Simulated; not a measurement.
Wurtzite BN (high-pressure phase): surface energy of the (10-10) face (lowest termination tried) by level of theory

No measured value is used here.

```json
[
 {"level (code)": "PBE", "value (J/m²)": "1.94"},
 {"level (code)": "PBEsol", "value (J/m²)": "…"},
 {"level (code)": "r²SCAN", "value (J/m²)": "2.16"},
 {"level (code)": "HSE06", "value (J/m²)": "2.21"}
]
```

### Question
Fill in the missing entries.

### Answer

- PBEsol, value (J/m²): 2.29

Computed faces are unreconstructed. Each level is taken at its own relaxed cell. The program's density-functional and Hartree–Fock values are scalar-relativistic unless marked +SOC, with PAW data made under PBE.
